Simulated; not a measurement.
# How the smallest direct gap on the k points sampled of ZnS (P3m1, No. 156, 40 atoms in the cell; start mp-557062; a measured phase of this formula has another space group) moves with the method

No measured value is used here.

```
level (code)     value (eV)
---------------  ----------
LDA           2.15
PBEsol         ___
r²SCAN        2.73
```

Question: Some entries are withheld; supply them.

Answer: 
- PBEsol, value (eV): 2.11

Computed values are for a static lattice.  Each level is taken at its own relaxed cell. Cutoffs differ between the levels. The program's density-functional and Hartree–Fock values are scalar-relativistic unless marked +SOC, with PAW data made under PBE.

A start named mp-… is a Materials Project structure, which need not be a measured phase.
